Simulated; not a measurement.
The reference is Mg2Sn (space group Fm-3m, No. 225; a = 6.818 Å; relaxed with 0.1 eV smearing).

Computed with DFT with PBE, PAW potentials and a 420 eV plane-wave cutoff, no spin-orbit coupling.

Base values:

| Item | Result |
|---|---|
| Pressure | 0.0 GPa |
| Band gap | zero |

Now apply this change: every lattice vector is stretched by 0.46 %, atoms relaxed at fixed cell.

**Question.** How does this affect the energy relative to the base, pressure and band gap?

**Answer.** The energy goes up by 0.6 meV/atom; the pressure goes from zero to -0.5 GPa; the band gap stays zero.

Only the stretched cell carries an imposed strain; the reference is relaxed. Stability against distortions was not tested.
